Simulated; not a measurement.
Results of r²SCAN (plane waves, PAW) for L1₀ (CuAu-type) FePd.

Settings: plane-wave cutoff 560 eV, 20×20×16 k mesh (along the axes of the cell as run), Fermi–Dirac smearing 0.05 eV, spin-polarised with parallel moments, scalar-relativistic PAW data made under PBE.

Computed at the level's own relaxed cell.

**Question.** What does this level give for the pressure derivative B′ of the bulk modulus, lattice constant a (two-atom tetragonal cell), bulk modulus B0 and c axis length (two-atom tetragonal cell)?

**Answer.** 
- pressure derivative B′ of the bulk modulus = 4.9
- lattice constant a (two-atom tetragonal cell) = 2.707 Å
- bulk modulus B0 = 176 GPa
- c axis length (two-atom tetragonal cell) = 3.739 Å

The run finds no gap.

Note: the bulk modulus comes from volumes at which shape and atoms were relaxed.

Static lattice: no zero-point or thermal effects.

It cost roughly 40 core-minutes of CPU time.
